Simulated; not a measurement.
A run: ZnF2 with a change (uniaxial strain ε_zz = −1.80 %); PBEsol, PAW, 420 eV (no spin-orbit coupling).

Input:

Input:
```yaml
crystal:
  lattice:
    - [4.7173148221, 0, 0]
    - [0, 4.7173148221, 0]
    - [0, 0, 3.0721941927]
  atoms:
    - { symbol: Zn, position: [0, 0, 0] }
    - { symbol: Zn, position: [0.5, 0.5, 0.5] }
    - { symbol: F, position: [0.303828805, 0.303828805, 0] }
    - { symbol: F, position: [0.803828805, 0.196171195, 0.5] }
    - { symbol: F, position: [0.196171195, 0.803828805, 0.5] }
    - { symbol: F, position: [0.696171195, 0.696171195, 0] }
basis: { ecutwfc: 420, ecutrho_ratio: 4, xc_grid: 2, fft_grid_basis: typed }
kpoints: { mp_grid: { grid: [7, 7, 11] } }
hamiltonian:
  xc: pbesol
  dispersion: none
  pseudopotentials: { kind: paw }
scf: { occupations: { method: fermi_dirac, width: 0.05 }, convergence: { dr2_threshold: 0.0000000006 } }
relax: { f_tol: 0.005, max_steps: 50 }
output: { forces: true, stress: true }
checkpoint: { write: state.ck, write_every: 1000 }
```

Output (explanatory and most iteration lines left out):

```
Relaxation: its limit of steps is 50 (relax.max_steps)
Pseudopotential: Zn, paw, valence charge 12
Pseudopotential: F, paw, valence charge 7
Crystal: 6 atoms, lattice volume = 68.366 Å³
Basis set: ecut = 420 eV, 1315 PW (Γ), exchange–correlation on 64×64×48 points (8 copies of the dense FFT grid, shifted against one another)
Bands: 32, of which v1, the nominal top of the filled ones, is band 26 counted from 1 (25 counted from 0)
Symmetry: 16 space group operations
Space group: P42/mnm (ITA 136), of the structure as read, at distance tolerance 4.1e-5 Å
k-points: 60 of 539
Functional: x = pbesol(κ = 0.804, μ = 0.12345679012345678), c = pbesol(β = 0.046)
SCF iter   1: F=—  HF=-9766.183604 eV  |F-HF|=—  |Δ(HF+E_count)|=         —  Δρ=1.63e-2  dr2=1.10e-1  ethr=1.77e-3  ⟨swp⟩=6.0  Hψ=8186  notcnv=0  defer=1
SCF iter   2: F=—  HF=-9766.150113 eV  |F-HF|=—  |Δ(HF+E_count)|=   3.35e-2  Δρ=2.14e-3  dr2=1.26e-3  ethr=2.11e-4  ⟨swp⟩=2.3  Hψ=4035  notcnv=0  defer=109
SCF 1 converged in 9 iterations: F = -9766.150348 eV  dr2 = 2.38e-11
relax step   1: F+E_penalty+E_count = -9766.15034783 eV  Δ(F+E_penalty+E_count) = +0.000e0 eV  max|allowed force component| = 3.902e-2 eV/Å  Δτ_max = 0.0000 Å  (9 SCF iters, accepted)
Crystal: 6 atoms, lattice volume = 68.366 Å³
SCF iter   1: F=—  HF=-9766.150617 eV  |F-HF|=—  |Δ(HF+E_count)|=         —  Δρ=2.63e-4  dr2=8.73e-6  ethr=1.60e-8  ⟨swp⟩=2.1  Hψ=6519  notcnv=0  defer=109
SCF iter   2: F=—  HF=-9766.150633 eV  |F-HF|=—  |Δ(HF+E_count)|=   1.56e-5  Δρ=1.35e-4  dr2=2.14e-6  ethr=1.60e-8  ⟨swp⟩=1.0  Hψ=1833  notcnv=0  defer=109
SCF 2 converged in 6 iterations: F = -9766.150633 eV  dr2 = 4.43e-10
relax step   2: F+E_penalty+E_count = -9766.15063265 eV  Δ(F+E_penalty+E_count) = -2.848e-4 eV  max|allowed force component| = 3.062e-2 eV/Å  Δτ_max = 0.0014 Å  (6 SCF iters, accepted)
Crystal: 6 atoms, lattice volume = 68.366 Å³
SCF iter   1: F=—  HF=-9766.151112 eV  |F-HF|=—  |Δ(HF+E_count)|=         —  Δρ=9.67e-4  dr2=1.19e-4  ethr=2.24e-6  ⟨swp⟩=2.2  Hψ=4700  notcnv=0  defer=110
SCF iter   2: F=—  HF=-9766.151096 eV  |F-HF|=—  |Δ(HF+E_count)|=   1.61e-5  Δρ=4.93e-4  dr2=2.81e-5  ethr=2.28e-7  ⟨swp⟩=1.0  Hψ=2400  notcnv=0  defer=110
SCF 3 converged in 8 iterations: F = -9766.151093 eV  dr2 = 2.65e-11
relax step   3: F+E_penalty+E_count = -9766.15109326 eV  Δ(F+E_penalty+E_count) = -4.606e-4 eV  max|allowed force component| = 3.064e-4 eV/Å  Δτ_max = 0.0053 Å  (8 SCF iters, accepted)
SCF converged after 8 iterations
Free energy (F): -9766.151093 eV
Internal energy: -9766.151093 eV  (E = F + TS)
E sigma→0 (E₀):  -9766.151093 eV
Fermi energy:    5.655940 eV
--- Forces (eV/Å), atoms counted from 1 ---
  atom   1  Zn     0.00000000    -0.00000000     0.00000000
  atom   2  Zn     0.00000000     0.00000000     0.00000000
  atom   3  F     -0.00030636    -0.00030636     0.00000000
  atom   4  F     -0.00030636     0.00030636     0.00000000
  atom   5  F      0.00030636    -0.00030636     0.00000000
  atom   6  F      0.00030636     0.00030636     0.00000000
--- Stress (GPa, compression-positive) ---
        1.770439       0.000000       0.000000
        0.000000       1.770439       0.000000
        0.000000       0.000000       3.708354
  P = ⅓ Tr σ = 2.4164 GPa (24.164 kbar)
--- Relaxed structure (3 steps of the walk, 3 accepted, 0 SCFs on fresh bases) ---
  atoms:
    - { symbol: Zn, position: [1.5322306769466382e-20, 7.661153384733179e-21, 0.0] }
    - { symbol: Zn, position: [0.5, 0.5, 0.5] }
    - { symbol: F, position: [0.3028204675933945, 0.3028204675933945, 0.0] }
    - { symbol: F, position: [0.8028204675933945, 0.1971795324066055, 0.5] }
    - { symbol: F, position: [0.1971795324066055, 0.8028204675933945, 0.5] }
    - { symbol: F, position: [0.6971795324066056, 0.6971795324066056, 0.0] }
```

No phonon test of stability was made. The cell was made from ZnF2 in the rutile structure (space group P4_2/mnm, No. 136) by this change: uniaxial strain ε_zz = −1.80 %.
